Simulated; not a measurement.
## Cu on the 1x1 (0001) surface of corundum (cut with top plane Al), one in a 1x1 cell, started at the site 'hollow Al-O-O-O over O at depth 2.3 Å #2'

Host crystal: corundum, with a band gap (PBE, scalar-relativistic without spin-orbit coupling).

All values below come from PBE (plane waves to 420 eV, PAW).

Set-up: 21 atoms, 6.7 Å thick at the start under the adsorbate (thin: gaps and levels are the slab's own); mesh 6x6x1; 0.01 eV smearing; dipole correction on; 9 atoms held, the rest relaxed; no symmetry held; spin-polarised, ending with about 1.0 μB a cell, a value that depends on the mesh; orders that need a larger cell were not tried, no spin-orbit, no U, no dispersion correction. Its gap by band count is narrow, 0.07 eV on this mesh, and the smearing reaches across it. At the end it is bonded to Al + O. In PBE this state lies 0.07 eV over the lowest of the starts that converged ('bridge O-O (span 2.6 Å)').

```json
{
  "adsorption energy against an atom of fcc Cu": "2.60 eV",
  "change_of_the_step_from_the_bottom_to_the_top_vacuum_level_against_the_clean_slab": "0.080 eV",
  "energy_released_by_relaxation": "0.50 eV",
  "height of the binding atom over the mean of the host atoms within 0.3 Å of the top one": "1.300 Å",
  "nearest_host_atoms_of_the_binding_atom": "O at 2.02 Å, O at 2.46 Å, Al at 2.48 Å",
  "largest_move_of_a_host_atom": "0.42 Å",
  "caution": "the clean host was not checked against rearrangement in a larger or rattled cell",
  "note": "in the relaxation the adsorbate left its starting site by 0.8 Å",
  "cost": "very roughly 40 core-minutes"
}
```

A negative adsorption energy means that the adsorbate is more stable on the surface than in its reference.
